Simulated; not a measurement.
Structure of amorphous Al₅Cr₅Ta₅Ti₅Zr₅N₂₅ (periodic cell): The frame is taken from the quench, at a set temperature of 300 K (mean kinetic temperature of the stretch 330 K), run with the CHGNet potential and a short-range wall. N atoms were pushed apart under 1.9 Å during the dynamics, to hinder bonds among them. The volume is set by the preparation, not predicted. It is a model cell: composition and starting density were chosen by hand, and all elements were melted together. Levels lie close to the Fermi energy in this frame, and no moments were tried. The stretch lasted under a few ps.

```
AlCrTaTiZrN5
1.0
    8.09779     0.00000     0.00000
    0.00000     8.09779     0.00000
    0.00000     0.00000     8.09779
Al Cr Ta Ti Zr N
5 5 5 5 5 25
Direct
  0.31154   0.93250   0.13451
  0.96662   0.75064   0.48500
  0.80437   0.09874   0.60871
  0.96589   0.78830   0.15591
  0.45080   0.52389   0.69431
  0.73541   0.70606   0.74219
  0.09323   0.37234   0.95200
  0.03395   0.39278   0.27986
  0.92351   0.13983   0.04137
  0.02637   0.68558   0.81169
  0.34950   0.31220   0.14054
  0.42424   0.85301   0.68579
  0.69756   0.20323   0.21735
  0.64460   0.55574   0.09523
  0.62538   0.88108   0.36617
  0.46310   0.22730   0.46756
  0.62588   0.88589   0.99835
  0.77792   0.38906   0.84190
  0.31385   0.62471   0.97250
  0.45694   0.21117   0.82282
  0.13407   0.01278   0.82523
  0.10742   0.40697   0.63627
  0.33208   0.63780   0.37089
  0.14119   0.08814   0.40061
  0.73952   0.47494   0.45817
  0.92749   0.89779   0.67169
  0.15810   0.13030   0.11412
  0.24524   0.37001   0.40419
  0.89797   0.56015   0.64388
  0.52545   0.67528   0.84904
  0.80015   0.96511   0.15478
  0.42338   0.97869   0.90480
  0.15316   0.79716   0.99882
  0.60528   0.34365   0.66055
  0.58737   0.31993   0.99305
  0.87744   0.37684   0.08636
  0.60571   0.00717   0.57996
  0.29654   0.40765   0.81902
  0.28150   0.08601   0.62418
  0.19382   0.50430   0.14568
  0.82561   0.67900   0.95552
  0.55414   0.40623   0.29873
  0.54683   0.68037   0.52214
  0.48190   0.74056   0.17926
  0.22909   0.67206   0.63799
  0.45325   0.08271   0.25906
  0.95656   0.20565   0.81184
  0.89402   0.24077   0.44158
  0.83276   0.68489   0.30836
  0.13578   0.82755   0.34421
```

These are PBE, scalar-relativistic without spin-orbit coupling (plane waves to 420 eV, PAW) values and carry that method's errors. Sampling: one k-point at (1/4, 1/4, 1/4); Fermi-Dirac width 0.1 eV; no spin polarisation, though the count of electrons is odd. One k-point is coarse where levels lie close to the Fermi energy, as here: forces can move by some tenths of an eV/Å on a denser mesh.

Task: What static pressure (without the ions' kinetic part) does the frame have on this sampling and cutoff?

Result: 5.00 GPa

Task: Which atoms bear the largest forces, and how large is the r.m.s. force component?

Result: Zr23 (2.55 eV/Å along [-0.76, -0.65, 0.01]), Al3 (2.35 eV/Å along [0.90, 0.11, 0.43]), N44 (2.26 eV/Å along [-0.23, 0.83, -0.51]), Ta11 (2.21 eV/Å along [0.77, -0.21, 0.60]), Ta12 (2.18 eV/Å along [0.19, 0.69, -0.70]), N49 (2.06 eV/Å along [-0.89, -0.44, 0.08]), N35 (1.99 eV/Å along [-0.83, -0.01, 0.56]), N28 (1.97 eV/Å along [0.04, -0.98, 0.19]). The r.m.s. component is 0.90 eV/Å.
